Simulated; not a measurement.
**W: response to strain**

Start from W in the bcc (W type) structure (space group Im-3m, No. 229; a = 3.1688 Å; relaxed with 0.1 eV smearing). Axes: x, y, z lie along the cube axes.

Strains are applied to the cell and any free atomic positions relax; under biaxial strain the out-of-plane vector relaxes too.

All numbers come from r2SCAN (plane waves to 500 eV, PAW, no spin-orbit coupling).

Candidates:
(a) biaxial strain −2.08 %, plane normal [111], relaxed out of plane
(b) biaxial strain −1.67 %, plane normal [111], relaxed out of plane
(c) biaxial strain −2.50 %, plane normal [111], relaxed out of plane
(d) biaxial strain −0.42 %, plane normal [111], relaxed out of plane

Notes on the quantities. energy relative to the base: free energy F.

Task: Order them by energy relative to the base, lowest first, and estimate each energy in meV/atom.

Result: (d) biaxial strain −0.42 %, plane normal [111], relaxed out of plane (+1.0 meV/atom), (b) biaxial strain −1.67 %, plane normal [111], relaxed out of plane (+16 meV/atom), (a) biaxial strain −2.08 %, plane normal [111], relaxed out of plane (+24 meV/atom), (c) biaxial strain −2.50 %, plane normal [111], relaxed out of plane (+36 meV/atom)

Stability against distortions was not tested. The final runs are not spin-polarised.

The program is a quantum-chemistry and plane-wave code.
